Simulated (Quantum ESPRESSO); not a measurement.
Worked example: self-consistent single point of ZnSb₂O₄ (C2, 14 atoms in the cell) in Quantum ESPRESSO.

Method: LDA (PZ), GBRV 1.5 ultrasoft (LDA) pseudopotentials (plane waves; Quantum ESPRESSO).

The change in words: lattice scaled by 0.985; ecutwfc: 50 Ry → 30 Ry; ecutrho: 250 Ry → 150 Ry. Reference geometry:
```xyz
14
Lattice="6.2630 -1.7008 0.0000 6.2630 1.7008 0.0000 -5.4586 0.0000 10.7191" Properties=species:S:1:pos:R:3 pbc="T T T"
Zn     4.5291     0.0027     7.6906
Zn     2.5382     0.0027     3.0285
Sb     0.8773    -0.0122     7.0669
Sb     6.1901    -0.0122     3.6522
Sb    10.7659     0.0425     0.6116
Sb    -3.6985     0.0425    10.1074
O      0.3988    -0.0192     2.5743
O      6.6685    -0.0192     8.1448
O      2.7490    -0.0455     8.5707
O      4.3183    -0.0455     2.1483
O      8.2771    -0.0149     3.8843
O     -1.2098    -0.0149     6.8348
O     -1.6333    -0.0577     9.9198
O      8.7006    -0.0577     0.7992
```

Reference input (self-consistent single point, DFT, LDA (PZ), plane waves, GBRV 1.5 ultrasoft (LDA) pseudopotentials): ecutwfc = 50 Ry; ecutrho = 250 Ry; occupations = fixed; potentials = {Zn: zn_lda_v1.uspp.F.UPF, Sb: sb_lda_v1.4.uspp.F.UPF, O: o_lda_v1.2.uspp.F.UPF}; K_POINTS = automatic 5 5 2 0 0 0; nbnd = 78; conv_thr = 1e-09 Ry. This run's input differs from it in these lines:

```diff
@@ -12,4 +12,4 @@
   ntyp = 3,
-  ecutwfc = 50,
-  ecutrho = 250,
+  ecutwfc = 30,
+  ecutrho = 150,
   occupations = 'fixed',
@@ -25,16 +25,16 @@
 ATOMIC_POSITIONS {angstrom}
-Zn    4.5290995720    0.0026533104    7.6906011083
-Zn    2.5382304280    0.0026533104    3.0284548917
-Sb    0.8772579406   -0.0122120312    7.0668592397
-Sb    6.1900720594   -0.0122120312    3.6521967603
-Sb   10.7658715711    0.0424869832    0.6116293354
-Sb   -3.6985415711    0.0424869832   10.1074266646
-O     0.3988479226   -0.0191514584    2.5742884890
-O     6.6684820774   -0.0191514584    8.1447675110
-O     2.7490042515   -0.0455484952    8.5707427965
-O     4.3183257485   -0.0455484952    2.1483132035
-O     8.2770895219   -0.0148653416    3.8842643227
-O    -1.2097595219   -0.0148653416    6.8347916773
-O    -1.6333065886   -0.0576924928    9.9198431846
-O     8.7006365886   -0.0576924928    0.7992128154
+Zn    4.4611630620    0.0026135101    7.5752419769
+Zn    2.5001569380    0.0026135101    2.9830280231
+Sb    0.8640991744   -0.0120288479    6.9608562456
+Sb    6.0972208256   -0.0120288479    3.5974137544
+Sb   10.6043831224    0.0418496685    0.6024548862
+Sb   -3.6430631224    0.0418496685    9.9558151138
+O     0.3928652384   -0.0188641820    2.5356741232
+O     6.5684547616   -0.0188641820    8.0225958768
+O     2.7077692520   -0.0448652571    8.4421815266
+O     4.2535507480   -0.0448652571    2.1160884734
+O     8.1529329556   -0.0146423580    3.8260002999
+O    -1.1916129556   -0.0146423580    6.7322697001
+O    -1.6088067424   -0.0568270918    9.7710453888
+O     8.5701267424   -0.0568270918    0.7872246112
 K_POINTS {automatic}
@@ -42,5 +42,5 @@
 CELL_PARAMETERS {angstrom}
-   6.2629850000    -1.7008400000     0.0000000000
-   6.2629850000     1.7008400000     0.0000000000
-  -5.4586400000     0.0000000000    10.7190560000
+   6.1690400000    -1.6753270000     0.0000000000
+   6.1690400000     1.6753270000     0.0000000000
+  -5.3767600000     0.0000000000    10.5582700000
```

Output, abridged:

```
     Self-consistent Calculation

     iteration #  1     ecut=    30.00 Ry     beta= 0.70

     total energy              =   -1737.66663272 Ry
     estimated scf accuracy    <     215.44004846 Ry

     iteration #  2     ecut=    30.00 Ry     beta= 0.70

     total energy              =   -1705.19616478 Ry
     estimated scf accuracy    <    1996.75138557 Ry

     iteration #  3     ecut=    30.00 Ry     beta= 0.70

     total energy              =   -1891.15079519 Ry
     estimated scf accuracy    <     401.93407698 Ry

   [... 17 blocks of this kind left out ...]

     iteration # 21     ecut=    30.00 Ry     beta= 0.70

     total energy              =   -1918.82839179 Ry
     estimated scf accuracy    <          6.5E-09 Ry

     iteration # 22     ecut=    30.00 Ry     beta= 0.70
     End of self-consistent calculation

     highest occupied, lowest unoccupied level (ev):     7.7379    9.8256

!    total energy              =   -1918.82839179 Ry
     estimated scf accuracy    <          6.7E-10 Ry

     convergence has been achieved in  22 iterations

     Forces acting on atoms (cartesian axes, Ry/au):

     atom    1 type  1   force =    -0.00457756   -0.00530236    0.00350981
     atom    2 type  1   force =     0.00457756   -0.00530236   -0.00350981
     atom    3 type  2   force =    -0.01327524   -0.00271400   -0.00104003
     atom    4 type  2   force =     0.01327524   -0.00271400    0.00104003
     atom    5 type  2   force =    -0.02035529   -0.00112464   -0.00308752
     atom    6 type  2   force =     0.02035529   -0.00112464    0.00308752
   [... lines left out ...]

     Total force =     0.054411     Total SCF correction =     0.000142

          total   stress  (Ry/bohr**3)                   (kbar)     P=     -301.70
  -0.00218866   0.00000000   0.00001161         -321.96        0.00        1.71
  -0.00000000  -0.00196090   0.00000000           -0.00     -288.46        0.00
   0.00001161   0.00000000  -0.00200315            1.71        0.00     -294.67

   JOB DONE.
```

The run converged in 22 iterations. Against the reference run the free energy goes up by 273 meV/atom, the pressure goes from -8.22 to -30.17 GPa, the largest force goes from 1.230 to 0.530 eV/Å and the gap on the mesh goes from 2.069 to 2.088 eV. Compression by itself should raise the pressure. Its fall here is an artefact of the cutoff of 30 Ry, which is too low for converged stresses (Pulay stress), and the rise in energy also comes mostly from the smaller basis. These differences, that of the forces included, are therefore not the physical response to compression.

The starting cell comes from a database of computed structures (which also holds hypothetical and non-ambient phases and stackings), without a prior relaxation at this level. For this run, on top of that: lattice scaled by 0.985. Spin-orbit coupling is off.

Cost on one core of a shared machine: roughly 10 min.
